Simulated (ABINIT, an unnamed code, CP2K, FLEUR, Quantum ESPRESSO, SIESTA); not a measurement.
## One structure in several programs: LiLaO₃ (Pm-3m, 5 atoms in the cell)

Self-consistent single point, at a second geometry (lattice scaled by 0.98). First geometry:

```
LiLaO3
1.0
    3.82263     0.00000     0.00000
    0.00000     3.82263     0.00000
    0.00000     0.00000     3.82263
Li La O
1 1 3
Direct
  0.50000   0.50000   0.50000
  0.00000   0.00000   0.00000
  0.50000   0.50000   0.00000
  0.00000   0.50000   0.50000
  0.50000   0.00000   0.50000
```

Shared settings, as the unnamed code writes them: kpoints.mp_grid.grid = 6 6 6; scf.occupations.method = fermi_dirac; scf.occupations.width = 0.0073 Ry. Potentials and cutoffs stand in the table. All runs are without spin polarisation. Li⁺ and La³⁺ don't balance three O²⁻, so the cell is a metal with two holes in its O 2p bands, and a magnetic state, not tried here, may lie lower.

```csv
code,model,ΔF from the first geometry (meV/atom),pressure (GPa),cutoff
ABINIT,"PBEsol, norm-conserving pseudopotentials (PseudoDojo nc-sr-04 PBEsol standard)",-18.5,-0.69,55 Ha
CP2K,"PBEsol, GPW, DZVP-MOLOPT-SR-GTH basis, GTH-PBE potentials (GTH_POTENTIALS)",-8.2,2.09,grid 500 Ry
SIESTA,"GGA PBEsol, numerical atomic orbitals DZP, PseudoDojo PBEsol standard norm-conserving potentials (rewritten from UPF to PSML)",-15.5,0.22,grid 400 Ry
Quantum ESPRESSO,"PBEsol, GBRV 1.5 ultrasoft (PBESOL) pseudopotentials",-16.2,-0.11,40 Ry
FLEUR,"PBEsol, all-electron FLAPW (FLEUR), scalar-relativistic valence",-15.4,–,Kmax 3.8 1/bohr
unnamed code,"PBEsol, PAW files made with PBE",-17.8,-0.95,default
```

For the unnamed code (by 0.4 GPa) the energy change implies a higher mean pressure, against the two pressures, than for the other programs: a sign of finite-basis (Pulay) stress.

A dash marks a value that a program does not give, or that is left out as unsure.

The spread over the programs that give each value: ΔF from the first geometry within 10.3 meV/atom; pressure within 3.04 GPa.

CP2K and SIESTA use small atom-centred bases, whose incompleteness enters pressures, forces and empty levels differently from a plane-wave cutoff. FLEUR treats all electrons, but the usual bases taken here (sphere radii, linearisation, local orbitals, empty states) were not tested for convergence, so the values are no reference for the others. The unnamed code's pressure is given at a fixed set of plane waves, as the other plane-wave codes print theirs; with its correction for the finite basis it is -0.48 GPa (the shift of 0.47 GPa shows how far the cutoff is from converged). In the pressure, CP2K (by 2.77) lies more than 1 GPa from the median of the plane-wave programs.

The starting cell comes from a database of computed structures (which also holds hypothetical and non-ambient phases and stackings), without a prior relaxation at this level. For this run, on top of that: lattice scaled by 0.98.

Left out of this page: Elk (not drawn, or without a comparable value).

Keys are those of the unnamed code.
